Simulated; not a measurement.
## Effect of isotropic strain +2.59 % on KNbO3

The parent structure is KNbO3 (space group P4mm, No. 99; a = 3.975 Å, c = 4.108 Å).

It is then changed as follows: every lattice vector is stretched by 2.59 %; the atoms relax in the strained cell.

Calculations: DFT with r2SCAN, PAW potentials and a 500 eV plane-wave cutoff, no spin-orbit coupling. k-mesh 8×8×8 (Γ-centred); smearing 0.05 eV (Fermi–Dirac).

The volume per atom rises by 1.04 Å³ to 14.02 Å³ and the space group is still P4mm (No. 99). The shortest interatomic distance decreases by 0.024 Å (1.845 Å → 1.821 Å) and the energy goes up by 33 meV/atom. The pressure (mean of the normal stresses, compression positive) goes from zero to -9.46 GPa and the band gap falls by 0.16 eV to 1.84 eV. The gap character is still indirect, A → Γ and the smallest direct gap decreases by 0.210 eV, from 2.90 eV to 2.70 eV. The mean gap deformation potential ΔEg/Δln V comes out as -2.1 eV and the width of the top valence band grows by 0.05 eV to 1.48 eV. The largest internal atomic displacement is 0.053 Å.

Final structure:

```yaml
crystal:
  lattice:
    - [4.07830, 0.00000, 0.00000]
    - [0.00000, 4.07830, 0.00000]
    - [0.00000, 0.00000, 4.21391]
  atoms:
    - { symbol: Nb, position: [0.50000, 0.50000, 0.45684] }
    - { symbol: K, position: [0.00000, 0.00000, 0.93998] }
    - { symbol: O, position: [0.50000, 0.50000, 0.88891] }
    - { symbol: O, position: [0.50000, 0.00000, 0.41013] }
    - { symbol: O, position: [0.00000, 0.50000, 0.41013] }
```

Gaps are Kohn–Sham eigenvalue differences; semilocal functionals usually give less than the measured gap. Stability against distortions was not tested. This is not the structure that KNbO3 has at room temperature and ambient pressure.
